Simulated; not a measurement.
beta-cristobalite SiO2(111) with single silanols, surface cell 10.3 x 10.3 Å, 1x1x1 k points. Geometries come from PBE-D3(BJ) (plane waves to 420 eV, PAW). The slab states were run without spin polarisation. Saddle heights at 0 K without zero-point terms (NEB or saddle search) between ends relaxed from single starting guesses; cell and mesh not converged. The saddle order is not shown.

Consider this step: the surface fragment of Si2Cl6 exchanges a second ligand with a neighbouring O-H group, starting from the surface left by an earlier step (Si2Cl6 exchanges a ligand with a surface O-H group and HCl forms), after HCl has left.

The other functionals are single points on the PBE-D3(BJ) start, top and end, without a dispersion term unless named (r2SCAN at 500 eV).

| functional | barrier (eV) | reaction energy (eV) |
|---|---|---|
| PBE-D3(BJ) | 2.29 | 1.25 |
| PBE | 2.45 | 1.37 |
| RPBE | ? | ? |
| PBEsol | 2.16 | 1.28 |
| LDA | 1.95 | 1.18 |
| r2SCAN | 2.59 | 1.41 |
| PBE-D3(BJ), denser k mesh | ? | 1.23 |

Task: Fill in the missing entries.

Result: 
- RPBE, barrier (eV): 2.73
- RPBE, reaction energy (eV): 1.49
- PBE-D3(BJ), denser k mesh, barrier (eV): 2.27

The cristobalite slab is an idealised model of a hydroxylated silica surface, not a relaxed bulk phase.
